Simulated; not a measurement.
## Worked sum: energy of the reaction between neutral defects in C (diamond, Fd-3m)

Consider the energy of the reaction between neutral defects in C (diamond, Fd-3m). Reaction: cell B + 4 Si (diamond) → cell A + 4 C (diamond). A negative value means that the right-hand side lies lower.

A: a supercell of 216 sites of C (diamond, Fd-3m) with N on a C site (4 Si at 1.66 Å); three times Si on a C site (1 N at 1.66 Å and 3 C at 1.73–1.75 Å) and more; the closest two of these centres are 1.7 Å apart, the farthest 2.7 Å; an odd number of electrons; spin state with PBE: no moments.

B: a supercell of 216 sites of C (diamond, Fd-3m) with N on a C site (3 C at 1.48 Å); an odd number of electrons; spin state with PBE: parallel moments, net moment 1.0 μB a cell.

Setting: static, neutral cells (PAW) whose structures rest at the PBE level. The program runs with its default PAW set. Other levels take these structures. The lattices are those relaxed with PBE, so at other levels the solids can be strained, which adds to the spread. Larger cells are relaxed from a start prepared with the learned potential CHGNet, on a coarser mesh till forces fall under 0.03 eV/Å, which some starts already meet. A dispersion term (D3(BJ), or D4 for r2SCAN) was computed beside these levels and is taken off wherever the name lacks it. The PAW files were made for PBE and serve at the other functionals too. Space groups of crystals are read within 0.01 Å. Spin states are those reached from the starting moments, not proven ground states.

Total energies of the cells in eV, at zero smearing width. They compare only within one column; the weights balance every element.

```json
[
 {"cell": "A: C:N_C + 4 Si_C", "atoms": "216", "weight": "+1", "r2SCAN": "-56002.85541", "r2SCAN+D4": "-56022.58499"},
 {"cell": "B: C:N_C", "atoms": "216", "weight": "−1", "r2SCAN": "-54465.28506", "r2SCAN+D4": "-54484.30226"},
 {"cell": "C (diamond)", "atoms": "216", "weight": "+1/54", "r2SCAN": "-54335.88727", "r2SCAN+D4": "-54354.89091"},
 {"cell": "Si (diamond)", "atoms": "2", "weight": "−2", "r2SCAN": "-1278.13039", "r2SCAN+D4": "-1278.36436"}
]
```

r2SCAN: (-56002.85541) − (-54465.28506) + 1/54 × (-54335.88727) − 2 × (-1278.13039) = 12.470 eV.

r2SCAN+D4: (-56022.58499) − (-54484.30226) + 1/54 × (-54354.89091) − 2 × (-1278.36436) = 11.874 eV.

What follows from the r2SCAN value: Per mole of the reaction as written, 12.470 eV × 96.485 = 1203.2 kJ.
